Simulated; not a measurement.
The reference is Pt in the fcc (Cu type) structure (space group Fm-3m, No. 225; a = 3.940 Å).

Structures relaxed with the program, r2SCAN, PAW, cutoff 500 eV, scalar-relativistic without spin-orbit coupling.

Base:

Simulated powder pattern, Cu Kα1, λ = 1.54056 Å (kinematic, ideal powder, no thermal factors, no anomalous dispersion; the 8 strongest lines at most, above 2 %, up to 2θ = 90°):

| 2θ (°) | I/Imax (%) | hkl |
|---|---|---|
| 39.58 | 100 | (111) |
| 46.03 | 49 | (200) |
| 67.14 | 33 | (220) |
| 80.84 | 40 | (311) |
| 85.25 | 12 | (222) |

Now apply this change: an isotropic linear strain of +1.26 %, atoms relaxed at fixed cell.

Predict the new powder pattern.


Simulated powder pattern, Cu Kα1, λ = 1.54056 Å (kinematic, ideal powder, no thermal factors, no anomalous dispersion; the 8 strongest lines at most, above 2 %, up to 2θ = 90°):

```
2θ (°)  I/Imax (%)    hkl
------  ----------  -----
39.07          100  (111)
45.43           49  (200)
66.19           33  (220)
79.63           40  (311)
83.94           12  (222)
```

The indices refer to the base's conventional cell; one index is shown for lines that coincide.

Whether these cells are dynamically stable was not tested. The final runs are not spin-polarised. Pt lies near a magnetic instability that expansion can trigger; it was not tested.
